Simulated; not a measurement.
Data:

End structure of the (21-31) surface of MgB2 in its 1x1 cell (cut with top plane B + Mg, bottom plane B + Mg), outermost plane spacing 0.16 Å in the ideal cut:

```yaml
crystal:
  lattice:
    - [4.67561, 0.00000, 0.00000]
    - [0.38484, 6.37509, 0.00000]
    - [0.00000, 0.00000, 26.50000]
  atoms:
    - { symbol: B, position: [0.53137, 0.90681, 0.32215] }
    - { symbol: Mg, position: [0.40062, 0.32455, 0.31656] }
    - { symbol: B, position: [0.37129, 0.69757, 0.32541] }
    - { symbol: B, position: [0.92373, 0.25763, 0.35515] }
    - { symbol: Mg, position: [0.87017, 0.63901, 0.34314] }
    - { symbol: B, position: [0.73040, 0.05350, 0.35522] }
    - { symbol: B, position: [0.33266, 0.59146, 0.38562] }
    - { symbol: Mg, position: [0.22066, 0.97993, 0.39071] }
    - { symbol: B, position: [0.13010, 0.37730, 0.39599] }
    - { symbol: B, position: [0.72631, 0.92546, 0.42216] }
    - { symbol: Mg, position: [0.62509, 0.32015, 0.42837] }
    - { symbol: B, position: [0.53298, 0.70812, 0.43284] }
    - { symbol: B, position: [0.12792, 0.25666, 0.45810] }
    - { symbol: Mg, position: [0.03080, 0.64911, 0.46319] }
    - { symbol: B, position: [0.93081, 0.04035, 0.46883] }
    - { symbol: B, position: [0.53431, 0.59063, 0.49458] }
    - { symbol: Mg, position: [0.43450, 0.98083, 0.50000] }
    - { symbol: B, position: [0.33469, 0.37103, 0.50542] }
    - { symbol: B, position: [0.93819, 0.92132, 0.53117] }
    - { symbol: Mg, position: [0.83820, 0.31256, 0.53681] }
    - { symbol: B, position: [0.74108, 0.70501, 0.54190] }
    - { symbol: B, position: [0.33603, 0.25355, 0.56716] }
    - { symbol: Mg, position: [0.24391, 0.64152, 0.57163] }
    - { symbol: B, position: [0.14269, 0.03620, 0.57784] }
    - { symbol: B, position: [0.73890, 0.58437, 0.60401] }
    - { symbol: Mg, position: [0.64835, 0.98173, 0.60929] }
    - { symbol: B, position: [0.53635, 0.37021, 0.61438] }
    - { symbol: B, position: [0.13861, 0.90816, 0.64478] }
    - { symbol: Mg, position: [0.99884, 0.32265, 0.65686] }
    - { symbol: B, position: [0.94528, 0.70403, 0.64485] }
    - { symbol: B, position: [0.49771, 0.26409, 0.67459] }
    - { symbol: Mg, position: [0.46838, 0.63711, 0.68344] }
    - { symbol: B, position: [0.33763, 0.05485, 0.67785] }
```

Model: 33-atom slab, B22Mg11, 10.0 Å thick at the start (thin: gaps and levels are the slab's own), 8x6x1 mesh, Fermi-Dirac 0.1 eV, dipole correction, all atoms relaxed; symmetry of the start imposed; no spin, no spin-orbit, no U.

Predict the surface energy (mean of both faces) from PBE.

2.26 J/m²

Predict the work function of the top face from PBE.

4.08 eV
